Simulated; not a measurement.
Base system: GaN in the wurtzite structure (space group P6_3mc, No. 186; a = 3.1826 Å, c = 5.1854 Å). Axes: x lies along a and z along c of the hexagonal cell.

Computed with PBEsol (PAW; 420 eV plane waves; no spin-orbit coupling).

Perturbation: the cell is scaled by 1.0240 in all directions, atoms relaxed at fixed cell.

**Question.** Predict the stress tensor and what it implies for the stiffness.

**Answer.** Stress of the strained cell less that of the base (GPa, compression positive):
```
 -11.46    0.00    0.00
   0.00  -11.46    0.00
   0.00    0.00  -11.46
```

Then B = −ΔP/(ΔV/V₀) with ΔV/V₀ = 0.0737 gives secant stiffness values (nonlinear terms included at this strain): B (at held cell shape, above the free-shape value) ≈ 155 GPa.

As a check, the harmonic strain energy −½ V₀ Δσ:ε is 29 meV/atom; the computed energy rise is 32 meV/atom.

No phonon test of stability was made.
